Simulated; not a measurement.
Consider Sn-vacancy pair (Sn on one host In site, one O site vacant) in bixbyite In2O3, charge state +3. Method: PBE, PAW (plane waves to 420 eV).

Cell of 80 host sites held at the relaxed PBE lattice; a 2×2×2 k-point mesh shifted by half a step; Fermi-Dirac width 0.01 eV, spin-restricted; finite-size errors left in. Static, classical nuclei. The charge state is imposed; whether it is stable for some Fermi level was not computed. Forms of the defect that were not tried may lie lower. The start lies 0.35 eV above the lowest site run (PBE).

Relaxed starting cell (atoms counted from 1):

```xyz
79
Lattice="10.2897 0.0000 0.0000 0.0000 10.2897 0.0000 0.0000 0.0000 10.2897" Properties=species:S:1:pos:R:3 pbc="T T T"
Sn     7.5474     2.6600     2.7250
In     2.5740     2.5627     2.5730
In     2.5824     7.6858     2.5761
In     2.5941     2.5769     7.6888
In     0.0091     2.5892     4.8034
In     0.3211     5.1621     2.5623
In     4.7903     5.1594     7.7072
In     2.5683     0.3274     5.1681
In     7.6789     4.8484     5.2142
In     0.0319     7.7234     0.3335
In     0.3536    -0.0068     7.7568
In     2.5915     4.8117    -0.0155
In     4.7771    -0.0212     2.6020
In     7.6163     0.2521    -0.0460
In     5.1349     2.5889     0.3186
In     5.1140     7.7168     4.8196
O      3.5539     6.3578     9.1518
O      1.0180     3.4419     1.2306
O      6.2680     1.5583     9.0901
O      4.0191     3.5610     9.0678
O      1.1786     1.1268     3.5719
O      8.9796     3.9658     3.4872
O      3.5415     3.9314     6.2597
O      1.1025     1.5886     6.3691
O      3.9362     4.0052     1.5728
O      6.2211     3.5456     3.9538
O      9.1322     3.5583     6.3361
O      3.9985     1.5869     3.9354
O      6.5275     1.2181     1.6349
O      3.9065     6.2711     3.5708
O      6.3485     9.1670     3.5483
O      1.5349     3.9380     3.9749
O      1.5756     9.0849     6.2990
O      1.2464     9.1213     1.5934
O      9.0783     6.3632     1.6040
O      3.6376     1.2003     1.1461
O      3.5424     9.0713     4.0203
O      1.6324     1.2229     9.1429
O      1.5785     6.3008     1.1372
In     2.5759     7.7194     7.7179
In     7.7076     7.7107     7.7193
In     7.7038     2.5869     7.7472
In     7.6892     7.7294     2.5885
In     5.1190     7.6825     9.9402
In     5.4672    -0.0322     7.6969
In    10.0473    -0.1823     2.7259
In     7.7415     5.5243     0.0027
In     2.6149     9.9401    -0.0068
In     5.1051     2.5553     5.5352
In     5.4404     5.2079     2.5650
In     7.6845     9.9363     5.1637
In     9.9457     5.1814     7.7112
In     2.5414     5.4907     5.1492
In     0.0146     7.7228     5.5361
In     0.1086     2.6563     9.8042
O      8.6515     1.2488     3.7690
O      6.2731     8.6989     6.3523
O      3.9958     6.7251     6.3578
O      1.1003     6.7384     3.9326
O      9.1146     8.6936     4.0092
O      6.3660     6.2530     8.7104
O      3.9360     9.1472     8.7018
O      8.7565     9.2613     1.1944
O      6.2884     6.7172     1.2104
O      9.0588     9.2125     6.7766
O      1.1529     8.7170     9.0977
O      4.0276     8.6907     1.2219
O      9.1608     6.7529     9.0913
O      1.2074     6.2881     6.7372
O      9.1027     1.1577     8.9569
O      1.2533     4.0618     8.6632
O      6.7008     9.0280     9.1522
O      6.8160     3.9019     1.2148
O      6.3398     3.9955     6.7363
O      3.9354     1.1195     6.7305
O      8.7012     6.3778     6.2943
O      8.7137     3.9418     9.1637
O      6.7083     6.3430     4.0167
O      6.7737     1.2237     6.2801
```
Cell charge +3.

End state 1 differs by these moves (Å; atoms that move under 0.08 Å are left out):

| atom | element | Δx | Δy | Δz |
|---|---|---|---|---|
| 1 | Sn | 0.17 | -0.06 | -0.16 |
| 2 | In | 0.15 | -0.04 | 0.14 |
| 6 | In | -0.08 | 0.18 | 0.16 |
| 12 | In | 0.10 | 0.10 | -0.03 |
| 14 | In | 0.07 | 0.08 | 0.03 |
| 18 | O | -2.08 | -1.64 | 0.04 |
| 25 | O | -0.08 | -0.02 | 0.00 |
| 26 | O | 0.10 | -0.05 | -0.07 |
| 28 | O | 0.08 | -0.05 | 0.05 |
| 29 | O | -0.10 | -0.02 | 0.01 |
| 32 | O | 0.00 | 0.01 | -0.15 |
| 38 | O | -0.07 | 0.01 | 0.06 |
| 39 | O | -0.05 | -0.12 | 0.05 |
| 46 | In | -0.07 | 0.17 | -0.14 |
| 55 | In | -0.22 | -0.13 | 0.00 |
| 56 | O | -0.01 | 0.02 | 0.16 |
| 59 | O | 0.04 | 0.04 | 0.07 |
| 60 | O | 0.04 | 0.04 | -0.06 |
| 63 | O | -0.04 | -0.09 | -0.05 |
| 70 | O | -0.07 | -0.06 | -0.27 |
| 71 | O | -0.07 | -0.05 | 0.30 |
| 77 | O | -0.06 | 0.00 | -0.05 |

Problem. Predict the forward and backward barriers to end state 1 from PBE, PAW.

Solution. forward 0.49 eV, backward 0.84 eV; at the saddle point atom 18 has neighbours In at 2.05, In at 2.31 Å. The saddle point's order was not checked.
